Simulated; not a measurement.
System: Cu vacancy in Cu3Pt (Pm-3m) (neutral cell). Calculation: PBE, PAW (plane waves to 420 eV).

Input file:

Input:
```yaml
crystal:
  lattice:
    - [7.45556944, 0.0, 0.0]
    - [0.0, 7.45556944, 0.0]
    - [0.0, 0.0, 7.45556944]
  atoms:
    - { symbol: Cu, position: [0.0003611, 0.2496456, 0.7512526] }
    - { symbol: Cu, position: [-0.0014328, 0.7497169, 0.2511671] }
    - { symbol: Cu, position: [0.0002012, 0.7502596, 0.7513306] }
    - { symbol: Cu, position: [0.4993024, 0.2495127, 0.2513009] }
    - { symbol: Cu, position: [0.4972809, 0.2502719, 0.7502816] }
    - { symbol: Cu, position: [0.4996239, 0.7494335, 0.2497273] }
    - { symbol: Cu, position: [0.4989102, 0.7493115, 0.7512237] }
    - { symbol: Cu, position: [0.2544708, -0.002625, 0.2526549] }
    - { symbol: Cu, position: [0.248936, 0.0004047, 0.7511398] }
    - { symbol: Cu, position: [0.2416823, 0.4953018, 0.2518926] }
    - { symbol: Cu, position: [0.248756, 0.4997657, 0.7517451] }
    - { symbol: Cu, position: [0.7543525, 0.0037536, 0.2528599] }
    - { symbol: Cu, position: [0.7498035, -0.0003027, 0.7506332] }
    - { symbol: Cu, position: [0.7600933, 0.4883651, 0.2598084] }
    - { symbol: Cu, position: [0.7500638, 0.5002398, 0.750241] }
    - { symbol: Cu, position: [0.244647, 0.2578356, 0.0152061] }
    - { symbol: Cu, position: [0.2576216, 0.2577368, 0.5000268] }
    - { symbol: Cu, position: [0.2487331, 0.7483734, 0.0011167] }
    - { symbol: Cu, position: [0.2483156, 0.7493072, 0.5006165] }
    - { symbol: Cu, position: [0.7542192, 0.2422514, -0.0023132] }
    - { symbol: Cu, position: [0.7481504, 0.2428809, 0.510587] }
    - { symbol: Cu, position: [0.7496706, 0.7500284, 0.0012707] }
    - { symbol: Cu, position: [0.7513214, 0.7509273, 0.5005484] }
    - { symbol: Pt, position: [-0.0128583, 0.0025042, 0.0072305] }
    - { symbol: Pt, position: [0.0056509, -0.0001008, 0.5078763] }
    - { symbol: Pt, position: [-0.0092612, 0.4932965, 0.0085063] }
    - { symbol: Pt, position: [-0.0005401, 0.5082386, 0.5001516] }
    - { symbol: Pt, position: [0.4987198, -0.000021, 0.0006547] }
    - { symbol: Pt, position: [0.4983456, -0.0005564, 0.5008563] }
    - { symbol: Pt, position: [0.5000795, 0.4990097, 0.0017367] }
    - { symbol: Pt, position: [0.4998846, 0.5004043, 0.4999952] }
  symmetry: { detect: false }
basis:
  ecutwfc: 420
  ecutrho_ratio: 4
  xc_grid: 2
kpoints:
  mp_grid: { grid: [2, 2, 2], shift: [0.5, 0.5, 0.5] }
hamiltonian:
  xc: pbe
  dispersion: none
  pseudopotentials: { kind: paw }
scf:
  occupations: { method: fermi_dirac, width: 0.1 }
  n_extra_bands: 43
  lower_state_search: "off"
relax:
  f_tol: 0.025
  max_steps: 70
  adjacent_minimum: "off"
  escape_saddle: false
output:
  forces: true
```

Output (shortened: later set-up and iteration lines, positions, band rows cut):

```
Relaxation: its limit of steps is 70 (relax.max_steps)
WARN dft: RAYON_NUM_THREADS=4 ignored (pool sized by the plan → 4); use --threads N
Pseudopotentials: kind: paw
Pseudopotential: Cu, paw, valence charge 19
Pseudopotential: Pt, paw, valence charge 18
Functional definition: PBE
Crystal: 31 atoms, lattice volume = 414.422 Å³
Basis set: ecut = 420 eV, 8217 PW (Γ), exchange–correlation on 100×100×100 points (8 copies of the dense FFT grid, shifted against one another)
Bands: 334, of which v1, the nominal top of the filled ones, is band 291 counted from 1 (290 counted from 0)
Symmetry: 1 space group operations
k-points: 4 of 8 (time reversal used)
Initial density: superposition of atomic densities (neutral atoms: chi_scale 0, normalization atom), corrected by the library's trained network
Initial wavefunctions: pseudopotential atomic-orbital guess
Eigensolver: davidson
Functional: x = pbe(κ = 0.804, μ = 0.2195149727645171), c = pbe(β = 0.06672455060314922)
SCF iter   1: F=—  HF=-252566.697341 eV  |F-HF|=—  |Δ(HF+E_count)|=         —  Δρ=4.91e-3  dr2=1.16e-1  ethr=1.77e-3  ⟨swp⟩=5.0  Hψ=3898  notcnv=0  defer=80
all-band conjugate gradients solve this SCF's bands
preconditioner: auto → LDOS
SCF iter   2: F=—  HF=-252566.734641 eV  |F-HF|=—  |Δ(HF+E_count)|=   3.73e-2  Δρ=8.31e-3  dr2=3.02e-1  ethr=2.00e-5  ⟨swp⟩=2.0  Hψ=2386  notcnv=0  defer=99
SCF iter   3: F=—  HF=-252566.694258 eV  |F-HF|=—  |Δ(HF+E_count)|=   4.04e-2  Δρ=3.53e-3  dr2=3.18e-2  ethr=2.00e-5  ⟨swp⟩=2.0  Hψ=2408  notcnv=0  defer=99
SCF iter   4: F=—  HF=-252566.689008 eV  |F-HF|=—  |Δ(HF+E_count)|=   5.25e-3  Δρ=9.03e-4  dr2=2.80e-3  ethr=5.48e-6  ⟨swp⟩=2.0  Hψ=2338  notcnv=0  defer=99
SCF iter   5: F=—  HF=-252566.686469 eV  |F-HF|=—  |Δ(HF+E_count)|=   2.54e-3  Δρ=1.74e-4  dr2=1.08e-4  ethr=4.81e-7  ⟨swp⟩=2.0  Hψ=1870  notcnv=0  defer=99
SCF iter   6: F=—  HF=-252566.686458 eV  |F-HF|=—  |Δ(HF+E_count)|=   1.06e-5  Δρ=8.06e-5  dr2=1.66e-5  ethr=1.87e-8  ⟨swp⟩=2.0  Hψ=2038  notcnv=0  defer=99
SCF iter   7: F=-252566.686455 eV  HF=-252566.686456 eV  |F-HF|=1.43e-6  |Δ(HF+E_count)|=   1.90e-6  Δρ=2.50e-5  dr2=1.80e-6  ethr=2.69e-9  ⟨swp⟩=4.0  Hψ=3851  notcnv=0
SCF 1 converged in 7 iterations: F = -252566.686455 eV  dr2 = 1.80e-6
relax step   1: F+E_penalty+E_count = -252566.68645490 eV  Δ(F+E_penalty+E_count) = +0.000e0 eV  max|allowed force component| = 1.324e0 eV/Å  Δτ_max = 0.0000 Å  (7 SCF iters, dr2 threshold 1.56e-5 eV, accepted)
density extrapolation: transplant  |δρ|_rms = 5.540e-2 e/Å³  SAD shift = 2.935e-1 e/Å³
SCF 2 converged in 6 iterations: F = -252566.940855 eV  dr2 = 1.83e-5
relax step   2: F+E_penalty+E_count = -252566.94085538 eV  Δ(F+E_penalty+E_count) = -2.544e-1 eV  max|allowed force component| = 3.277e-1 eV/Å  Δτ_max = 0.0725 Å  (6 SCF iters, dr2 threshold 1.00e-4 eV, accepted)
density extrapolation: transplant  |δρ|_rms = 5.539e-2 e/Å³  SAD shift = 3.777e-1 e/Å³
SCF 3 converged in 7 iterations: F = -252566.996876 eV  dr2 = 1.15e-6
relax step   3: F+E_penalty+E_count = -252566.99687601 eV  Δ(F+E_penalty+E_count) = -5.602e-2 eV  max|allowed force component| = 5.753e-3 eV/Å  Δτ_max = 0.0624 Å  (7 SCF iters, dr2 threshold 6.71e-6 eV, accepted)
SCF 4 converged in 4 iterations: F = -252566.996877 eV  dr2 = 5.15e-8
relax step   4: F+E_penalty+E_count = -252566.99687689 eV  Δ(F+E_penalty+E_count) = -8.758e-7 eV  max|allowed force component| = 5.956e-3 eV/Å  Δτ_max = 0.0000 Å  (4 SCF iters, accepted)
SCF converged after 4 iterations
Stability not checked (too_few_readings)
Free energy (F): -252566.996877 eV
Harris-Foulkes:  -252566.996877 eV  (|F-HF|=5.48e-8)
Internal energy: -252566.733225 eV  (E = F + TS)
E sigma→0 (E₀):  -252566.865051 eV
Entropy (-TS):   -0.263652 eV (-8.505 meV/atom)
Fermi energy:    17.386404 eV
--- Per-component energies (eV) ---
  E_band       = -9707.154494
  E_kinetic    = 11995.251795
  E_local      = -110833.696091  (includes V_loc(G=0)·N_el)
  E_nonlocal   = 10598.120316
  E_hartree    = 48178.253307
  E_xc         = -4146.935304
  E_vxc        = -5070.911397  (∫ρ·V_xc dr)
  E_paw        = -113906.345661  (= ΣΔE_a)
  E_vpaw       = -12752.434786  (= ΣTr[D̂ρ^β])
  E_aug_tail   = 0.006034  (compensation charges beyond the density's cutoff)
  E_ewald      = -94451.387621
  E_smearing   = -0.263652  (= −TS)
  E_closure    = -0.000000  (closes the sum)
  Σ components = -252566.996877   (vs F -252566.996877, Δ=0.00e0)
  [band-id]    e_kinetic+e_local+e_nonlocal+2·e_hartree+e_vxc+e_vpaw+e_augmentation_tail = -9707.157514   (vs E_band -9707.154494, Δ=-3.02e-3)
--- Forces (eV/Å), atoms counted from 1 ---
  atom   1  Cu    -0.00172934    -0.00144303    -0.00042088
  atom   2  Cu     0.00083426     0.00038814     0.00119637
  atom   3  Cu    -0.00098334    -0.00309554     0.00133444
  atom   4  Cu    -0.00076899    -0.00070637    -0.00011775
  atom   5  Cu     0.00177954     0.00173814     0.00042589
  atom   6  Cu    -0.00094397    -0.00045109     0.00048525
  atom   7  Cu    -0.00035229     0.00022807     0.00028990
  atom   8  Cu    -0.00100014     0.00172821     0.00014891
  atom   9  Cu     0.00053315    -0.00040189     0.00014953
  atom  10  Cu     0.00350934     0.00037747     0.00036144
  atom  11  Cu     0.00007866    -0.00030111     0.00001106
  atom  12  Cu    -0.00189251    -0.00287430    -0.00041741
  atom  13  Cu    -0.00018270     0.00162611     0.00019229
  atom  14  Cu    -0.00355945     0.00595645    -0.00238365
  atom  15  Cu     0.00019257    -0.00185918     0.00099681
  atom  16  Cu     0.00244961    -0.00159649    -0.00519494
  atom  17  Cu    -0.00278856    -0.00252710     0.00255968
  atom  18  Cu     0.00104732     0.00039335     0.00156866
  atom  19  Cu     0.00055602     0.00025079    -0.00014399
  atom  20  Cu    -0.00080819     0.00215962     0.00298114
  atom  21  Cu     0.00109638     0.00193635    -0.00487730
  atom  22  Cu    -0.00002554    -0.00070029     0.00105248
  atom  23  Cu     0.00046939     0.00002378     0.00062245
  atom  24  Pt     0.00215439     0.00013519    -0.00086826
  atom  25  Pt    -0.00215796     0.00031430    -0.00177496
  atom  26  Pt     0.00265567     0.00024241     0.00032944
  atom  27  Pt    -0.00015895    -0.00158934    -0.00149312
  atom  28  Pt     0.00132724    -0.00014304     0.00138831
  atom  29  Pt     0.00010320     0.00109247     0.00090192
  atom  30  Pt    -0.00069008     0.00066288     0.00032534
  atom  31  Pt    -0.00075770    -0.00155967     0.00037447
  max |Σ_I F_I| component: 1.30e-5 eV/Å
--- Band table ---
  band table: none
--- Relaxed structure (4 steps of the walk, 4 accepted, 0 SCFs on fresh bases) ---
  F+E_penalty+E_count = -252566.99687689 eV   max|allowed force component| = 5.956e-3 eV/Å
```
